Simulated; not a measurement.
Consider this model of amorphous B43N43 on fcc Cu (111). The frame is taken from a snapshot of dynamics held at 300 K (mean kinetic temperature of the stretch 328 K), run with the CHGNet potential and a short-range wall. N atoms were pushed apart under 1.9 Å during the dynamics, to hinder bonds among them. The film was packed at a set density and make-up, and crystal atoms are held in the hot stages. The stretch lasted under a few ps.

```
Cu48B43N43
1.0
    7.70039     0.00000     0.00000
    0.00000     8.89165     0.00000
    0.00000     0.00000    20.41353
Cu B N
48 43 43
Direct
  0.96573   0.18283   0.01107
  0.15020   0.42410   0.01086
  0.00603   0.69668   0.01639
  0.17506   0.95147   0.01166
  0.31741   0.18679   0.02630
  0.47978   0.44795   0.01477
  0.30821   0.69098   0.01628
  0.49957   0.93994   0.02177
  0.63087   0.20146   0.01560
  0.81427   0.44267   0.01394
  0.64874   0.68010   0.01408
  0.81893   0.93793   0.01895
  0.14291   0.09937   0.11230
  0.97619   0.34124   0.11132
  0.14634   0.58969   0.11778
  0.99430   0.86043   0.11297
  0.49729   0.10195   0.12016
  0.31044   0.36446   0.12538
  0.49059   0.60279   0.11473
  0.33333   0.84377   0.11967
  0.79945   0.09868   0.11377
  0.64919   0.35837   0.12028
  0.83327   0.59441   0.11289
  0.66285   0.84685   0.12115
  0.99335   0.01268   0.22024
  0.13458   0.26375   0.21683
  0.98236   0.52385   0.21374
  0.16764   0.76684   0.21010
  0.33193   0.03142   0.21955
  0.48818   0.28412   0.22044
  0.31287   0.52266   0.21588
  0.47992   0.76752   0.22224
  0.65162   0.02530   0.21825
  0.81482   0.27217   0.21734
  0.66303   0.51875   0.21718
  0.82646   0.76959   0.22285
  0.99983   0.18741   0.31933
  0.16455   0.45736   0.31414
  0.00003   0.69092   0.32241
  0.17127   0.94898   0.32067
  0.31790   0.20721   0.31583
  0.50800   0.45071   0.31320
  0.33118   0.69456   0.32095
  0.49663   0.94506   0.32298
  0.65667   0.20049   0.31494
  0.83319   0.45158   0.31839
  0.65875   0.71201   0.31976
  0.81258   0.94275   0.32171
  0.90132   0.25596   0.87730
  0.37623   0.82115   0.47861
  0.56196   0.21645   0.88826
  0.80916   0.03293   0.88279
  0.63684   0.61245   0.73005
  0.09257   0.51868   0.89011
  0.11761   0.77661   0.93709
  0.22067   0.07954   0.47562
  0.88965   0.07423   0.47868
  0.22375   0.57925   0.47833
  0.70730   0.32374   0.48152
  0.76031   0.85872   0.74459
  0.08768   0.80469   0.73597
  0.25941   0.01488   0.69166
  0.45425   0.13501   0.61994
  0.31454   0.69321   0.83953
  0.22499   0.58871   0.73929
  0.95323   0.29783   0.66811
  0.36009   0.40742   0.84564
  0.59742   0.78236   0.89571
  0.13971   0.53588   0.63542
  0.04763   0.82386   0.47483
  0.11199   0.35155   0.76696
  0.83751   0.73199   0.89189
  0.61753   0.37395   0.65072
  0.21979   0.78746   0.63010
  0.37972   0.32794   0.48275
  0.27030   0.28818   0.63897
  0.90346   0.11341   0.76450
  0.88600   0.56813   0.47121
  0.33525   0.96362   0.88509
  0.57856   0.86066   0.61826
  0.65811   0.50197   0.85090
  0.44027   0.61989   0.64434
  0.04886   0.32633   0.48620
  0.55029   0.08047   0.48014
  0.70965   0.82530   0.47056
  0.54428   0.57756   0.46804
  0.35318   0.14083   0.80067
  0.73191   0.09370   0.66370
  0.89621   0.73706   0.61165
  0.90211   0.58676   0.76792
  0.41463   0.85755   0.75473
  0.36441   0.01887   0.75391
  0.20395   0.90847   0.47948
  0.07596   0.67882   0.61128
  0.58899   0.02495   0.62406
  0.59232   0.77975   0.74597
  0.60554   0.53375   0.66553
  0.17751   0.91124   0.91362
  0.98693   0.38326   0.89444
  0.72847   0.52544   0.78106
  0.05597   0.15891   0.47516
  0.42546   0.10636   0.86970
  0.71337   0.15550   0.47921
  0.74824   0.80465   0.60642
  0.68083   0.63855   0.88947
  0.27341   0.11313   0.63716
  0.76484   0.25925   0.65059
  0.75763   0.87886   0.89790
  0.38283   0.66003   0.48357
  0.40242   0.77654   0.61534
  0.21498   0.41389   0.48948
  0.79342   0.01175   0.72248
  0.26186   0.29063   0.80136
  0.53216   0.37818   0.86619
  0.88152   0.40064   0.47704
  0.29089   0.56579   0.67509
  0.14035   0.89506   0.68418
  0.99358   0.24426   0.73602
  0.87895   0.90698   0.47471
  0.54389   0.90235   0.47668
  0.38657   0.16161   0.48675
  0.43141   0.81342   0.87457
  0.10786   0.37079   0.63151
  0.73368   0.17680   0.91127
  0.26669   0.74202   0.77278
  0.54692   0.40733   0.48293
  0.91448   0.74884   0.75411
  0.91806   0.10247   0.83089
  0.06928   0.50788   0.76143
  0.04378   0.65329   0.46984
  0.01146   0.66964   0.89339
  0.26181   0.54941   0.86565
  0.71784   0.65481   0.47289
  0.45861   0.29891   0.62747
```

Method: PBE, scalar-relativistic without spin-orbit coupling (plane waves to 420 eV, PAW). Sampling: a 2×2×1 Γ-centred mesh; Fermi-Dirac width 0.1 eV; no spin polarisation.

**Question.** What static pressure (without the ions' kinetic part) does the frame have on this sampling and cutoff?

**Answer.** -2.58 GPa

**Question.** Give the DFT forces beside those of the CHGNet potential, and the mean absolute difference of the components.

**Answer.** 
```
atom     Fx     Fy     Fz  Fx CHGNet  Fy CHGNet  Fz CHGNet
----  -----  -----  -----  ---------  ---------  ---------
Cu1    0.41   0.19   0.33       0.31       0.13       0.14
Cu2   -0.03   0.24   0.34      -0.06       0.08       0.29
Cu3   -1.12  -0.65   0.78      -0.97      -0.41       0.38
Cu4   -0.62  -0.16   0.04      -0.43      -0.10       0.27
Cu5    0.18   0.71  -0.47       0.13       0.62      -0.30
Cu6   -0.33  -0.45   0.24      -0.25      -0.32       0.25
Cu7    0.69  -0.27  -0.05       0.68      -0.14      -0.07
Cu8   -0.18  -0.19   0.19      -0.10      -0.16       0.06
Cu9    0.73  -0.22  -0.45       0.43      -0.11       0.04
Cu10   0.15  -0.20  -0.08       0.16      -0.22      -0.09
Cu11   0.09   0.43   0.17       0.10       0.39       0.31
Cu12   0.02  -0.48  -0.37       0.02      -0.26      -0.14
Cu13   0.05   0.09   0.84       0.06       0.01       0.58
Cu14   0.20   0.14   0.24       0.19       0.06       0.09
Cu15   0.32   0.55  -0.66       0.26       0.46      -0.68
Cu16  -0.13  -0.42   0.47      -0.03      -0.33       0.35
Cu17  -1.03   0.30  -0.07      -0.84       0.20      -0.06
Cu18   0.27  -1.06  -1.14       0.25      -0.92      -0.99
Cu19  -0.04   0.14   0.37       0.00       0.10       0.20
Cu20  -0.18   0.71  -0.50      -0.14       0.57      -0.52
Cu21   1.11   0.32   0.33       0.85       0.24       0.21
Cu22  -0.09  -0.17  -0.72      -0.12      -0.15      -0.61
Cu23  -0.65   0.69   0.05      -0.51       0.56       0.02
Cu24  -0.01  -0.30  -0.09      -0.02      -0.24      -0.06
Cu25  -0.22   0.07  -0.21      -0.15       0.04      -0.10
Cu26   0.47   0.32  -0.18       0.36       0.25      -0.03
Cu27   0.20  -0.30   0.49       0.17      -0.20       0.44
Cu28  -0.94   0.30   1.06      -0.76       0.29       0.94
Cu29  -0.46  -0.30  -0.18      -0.41      -0.22      -0.04
Cu30  -0.30  -0.51  -0.49      -0.24      -0.40      -0.29
Cu31   0.60   0.22   0.46       0.46       0.22       0.50
Cu32   0.80   0.22  -0.38       0.61       0.19      -0.18
Cu33   0.38  -0.39   0.35       0.28      -0.30       0.35
Cu34   0.41  -0.22  -0.07       0.32      -0.18       0.04
Cu35  -0.16   0.79  -0.22      -0.12       0.66      -0.09
Cu36   0.14   0.08  -0.56       0.11       0.12      -0.37
Cu37  -0.54   0.23   0.07      -0.47       0.13      -0.07
Cu38  -0.15  -0.63   0.31      -0.14      -0.50       0.15
Cu39   0.00   0.49  -0.32      -0.05       0.43      -0.37
Cu40  -0.26  -0.37  -0.18      -0.21      -0.28      -0.27
Cu41   0.35  -0.19   0.29       0.23      -0.13       0.11
Cu42  -0.55   0.24   0.74      -0.37       0.20       0.49
Cu43  -0.23   0.02   0.02      -0.18       0.06      -0.03
Cu44  -0.43   0.40  -0.13      -0.37       0.33      -0.18
Cu45   0.12  -0.26   0.54       0.08      -0.19       0.32
Cu46  -0.01  -0.27  -0.07       0.01      -0.18      -0.11
Cu47   0.02  -1.16   0.27       0.03      -0.87       0.09
Cu48   0.87   0.48  -0.10       0.68       0.41      -0.19
B49   -0.67  -1.60   0.12      -0.45      -1.53      -0.65
B50    0.02   1.87   0.02       0.25       1.22       0.11
B51   -1.02   0.44  -0.86      -0.12       0.49      -0.34
B52   -0.82   0.05  -0.78      -0.30      -0.10      -0.49
B53   -0.18  -0.88  -0.22      -0.38      -0.15       0.15
B54   -2.44  -0.13  -0.38      -1.61       0.06      -0.42
B55   -0.28  -0.12  -1.33       0.09      -0.06      -0.75
B56   -0.51  -1.24   1.30      -0.39      -0.72       0.57
B57   -1.41  -0.21  -0.82      -0.94      -0.21      -0.37
B58   -3.14  -1.32   0.33      -2.00      -0.82       0.16
B59    1.75  -0.64  -0.65       1.08      -0.12      -0.31
B60    0.54  -1.39  -1.03       0.55      -0.42      -0.63
B61   -0.79  -1.17   2.11      -0.40      -0.05       1.39
B62   -0.39   1.46   0.46      -0.35       0.53       0.00
B63   -0.31   0.22   1.01       0.03      -0.02       0.24
B64    0.62   1.87   2.67       0.58       0.95       1.78
B65   -0.25   0.77   0.00      -0.17       0.31       0.36
B66   -0.91  -0.93   1.31      -0.47      -0.82       1.12
B67   -1.79  -0.49  -0.87      -1.63      -0.74      -0.89
B68   -0.07   0.39  -0.37      -0.15       0.00      -0.30
B69   -1.10  -1.58  -0.80      -0.27      -0.85      -0.03
B70   -2.11  -0.78  -0.65      -1.12      -0.30      -0.22
B71   -0.43  -2.79   0.67      -0.58      -2.08       0.37
B72    1.38  -1.87  -0.20       0.64      -1.36      -0.10
B73   -0.42  -2.21  -1.24      -0.46      -0.83      -0.42
B74   -2.27   1.71   1.48      -1.26       1.29       0.36
B75    0.23   0.10   1.04       0.19       0.09       0.49
B76    0.08  -2.23  -0.78       0.13      -1.35      -0.39
B77    0.22   0.56  -2.08       0.19       0.59      -1.71
B78   -1.56   0.00   0.30      -0.81       0.25       0.17
B79    1.18  -1.59   1.26       0.58      -1.28       0.60
B80   -0.64   1.26  -1.06      -0.09       1.01      -0.38
B81    0.04   0.63  -0.62       0.27       0.50      -0.64
B82    1.85   1.38  -0.29       1.70       0.16      -0.01
B83    0.30  -0.36  -1.59       0.11      -0.12      -0.75
B84   -0.37  -2.53  -0.06      -0.18      -1.68      -0.06
B85    1.08  -1.01   0.87       0.58      -0.44       0.64
B86    1.87  -1.05   2.91       1.19      -0.61       1.51
B87   -0.31   0.27   1.97      -0.44       0.27       1.05
B88   -1.53   0.05   0.20      -0.88      -0.12      -0.13
B89    0.81   0.05  -0.66      -0.11       0.13      -0.19
B90    0.23  -0.04   0.54       0.03       0.23       0.06
B91    1.95  -1.24   1.40       0.86      -0.98       0.40
N92   -0.48  -0.22  -0.85      -0.08       0.04      -0.34
N93    3.35   0.26  -0.29       1.79       0.03      -0.14
N94   -1.81   0.24  -0.22      -0.59       0.13      -0.43
N95    0.30   0.65   0.73      -0.22       0.96       0.41
N96   -1.26   0.66  -0.86      -0.56       0.33      -0.50
N97   -0.77   2.91   1.22      -0.21       1.28      -0.02
N98    0.23   2.26  -0.10      -0.45       1.54       0.20
N99    0.24   0.58  -0.10       0.52       0.60       0.18
N100   0.67  -0.69   0.53       0.23      -0.62       0.46
N101  -0.93   0.69   1.02      -0.39       0.28       0.65
N102  -0.41   0.46  -1.20      -0.26       0.06      -0.49
N103   1.54   0.93   0.39       0.86       0.47       0.20
N104   0.76  -2.01   0.65       0.42      -1.38       0.15
N105   0.37  -1.58   0.49       0.03      -0.77       0.26
N106  -0.62   0.95  -0.24      -0.62       1.07      -0.04
N107   1.57   1.43   0.38       1.06       0.90       0.16
N108   0.80   1.55  -0.02       0.61       1.02      -0.21
N109   0.16  -0.46  -1.81       0.01      -0.39      -0.99
N110   2.96  -1.89   0.54       1.67      -0.86       0.27
N111   0.38  -0.64  -1.15       0.27      -0.47      -0.58
N112   0.86   1.74   0.06       0.77       1.05       0.38
N113   1.99   1.48   0.33       1.54       1.09       0.34
N114   1.09  -0.59   0.02       0.77      -0.32       0.14
N115  -0.51   1.17   0.69      -0.23       0.63       0.39
N116  -0.05  -1.18   1.47      -0.17      -1.17       1.02
N117   0.96  -1.23  -2.69       0.50      -0.86      -1.29
N118  -0.20   0.11  -2.50      -0.25      -0.08      -1.35
N119   0.50   0.58  -0.22       0.30       0.40      -0.14
N120  -0.46   2.10  -0.31      -0.21       1.26      -0.15
N121  -1.10  -0.40  -1.18      -0.71      -0.34      -0.57
N122  -1.86  -0.40  -2.34      -0.73      -0.40      -1.13
N123  -1.28   0.73   0.98      -0.99       0.24      -0.30
N124   1.47  -0.31  -0.09       0.38       0.07      -0.15
N125  -0.49   0.04  -0.63      -0.91       0.27      -0.98
N126  -0.70   1.44  -1.51      -0.28       0.84      -0.78
N127   0.74   1.88  -0.84       0.26       0.72      -0.25
N128  -0.50   0.53   4.51      -0.10       0.53       3.32
N129  -0.03   1.11  -0.78       0.41       0.83      -0.29
N130   2.74   1.31   0.38       1.45       0.58       0.19
N131  -1.00   2.00   1.58      -0.86       1.30       1.11
N132   2.87  -2.61  -0.73       2.13      -1.70      -0.20
N133  -1.13   0.25  -1.43      -0.68      -0.03      -0.72
N134   0.70   1.28   0.21       0.20       0.56       0.09
```
(forces in eV/Å)
Mean absolute difference 0.328 eV/Å against an r.m.s. DFT component of 1.02 eV/Å.
